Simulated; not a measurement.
# A computed series for GaN: thickness series

The reference is GaN in the zinc blende structure (space group F-43m, No. 216; a = 4.5485 Å). Axes: x, y, z lie along the cube axes.

Free-standing slabs (2 atom(s) a layer) normal to [110] with 15 Å of vacuum; in-plane cell held at bulk.

Computed with plane-wave PAW DFT at the PBE level (unnamed code 420 eV), no SOC.

Notes on the quantities. excess energy per area of both faces: slab less bulk energy over the cell's area: twice a surface energy.

```csv
change,shortest interatomic distance,excess energy per area of both faces,gap character
base,1.970 Å,–,–
1 layer,___,–,"indirect, U → Γ"
2 layers,1.850 Å,2.59 J/m²,"indirect, k = (0.100, 0.429, 0) in the run's primitive reciprocal basis → Γ"
3 layers,1.863 Å,3.54 J/m²,"indirect, U → Γ"
4 layers,___,3.35 J/m²,___
5 layers,1.862 Å,___,"indirect, Γ–Z (40 % along) → Γ"
6 layers,1.863 Å,3.40 J/m²,"indirect, Γ–Z (40 % along) → Γ"
7 layers,1.862 Å,3.40 J/m²,"indirect, k = (0, 0.143, 0) in the run's primitive reciprocal basis → Γ"
```

Task: What belongs in the blanks?

Result: 
- 1 layer, shortest interatomic distance: 1.723 Å
- 4 layers, shortest interatomic distance: 1.864 Å
- 4 layers, gap character: indirect, Γ–Z (60 % along) → Γ
- 5 layers, excess energy per area of both faces: 3.41 J/m²

Slab and bulk use different k-meshes, which limits the precision of the excess energy. Stability against distortions was not tested. This is not the structure that GaN has at room temperature and ambient pressure. k-point labels follow each cell's own Brillouin zone.
